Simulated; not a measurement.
Chalcopyrite LiInTe₂ was calculated with RPBE (PAW).

Run with plane-wave cutoff 520 eV, 8×8×8 k mesh, Fermi–Dirac smearing 0.01 eV, scalar-relativistic PAW data made under PBE.

Energies at three volumes about the minimum:

| V (Å³/atom) | E − E_lowest (meV/atom) |
|---|---|
| 35.056 | 0.93 |
| 35.772 | 0.00 |
| 36.487 | 0.94 |

Problem. Fit a parabola by hand: where is the minimum, and what is the bulk modulus?

Solution. Slopes: (0.00 − 0.93)/(35.772 − 35.056) = -1.299 and (0.94 − 0.00)/(36.487 − 35.772) = 1.315 meV/Å³. Curvature E″ = 2 × (1.315 − (-1.299))/(36.487 − 35.056) = 3.653 meV/Å⁶. From the middle of the first interval, the slope vanishes at V0 = 35.4140 − (-1.299)/3.653 = 35.770 Å³/atom. B = V0 E″ = 35.770 × 3.653 meV/Å³ × 0.1602 GPa per meV/Å³ = 20.9 GPa. The full Birch–Murnaghan fit to all volumes gives V0 = 35.758 Å³/atom and B0 = 20.9 GPa.

Shape and atoms are relaxed at each volume.

Note: the cell is over a tenth larger than the published one: the level's own overestimate first of all, though another phase or state, or a fault of the published cell, is possible; the bulk modulus comes from volumes at which shape and atoms were relaxed.

The program is a first-principles code.
